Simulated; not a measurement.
CaS, response to strain

The parent structure is CaS in the rock salt structure (space group Fm-3m, No. 225; a = 5.633 Å). Axes: x, y, z lie along the cube axes.

Strains are applied to the cell and any free atomic positions relax; under biaxial strain the out-of-plane vector relaxes too.

Computed with PBEsol, PAW, 420 eV (no spin-orbit coupling).

Notes on the quantities. energy relative to the base: free energy F.

```tsv
biaxial strain, plane normal [001], relaxed out of plane (%)	energy relative to the base (meV/atom)
-3	21.7
-2.5	?
-2	9.3
-1.5	5.1
-1	2.2
-0.5	0.5
0	0.0
```

Task: Fit ΔE = Aε² + Bε³ (ε in %) to the rows shown and predict the withheld row.

Result: Least squares on the printed values gives A = 2.13 and B = -0.094 meV/atom (largest residual 0.0 meV/atom); this predicts 14.8 meV/atom, and the run gives 14.8 meV/atom, in agreement.

Whether these cells are dynamically stable was not tested.
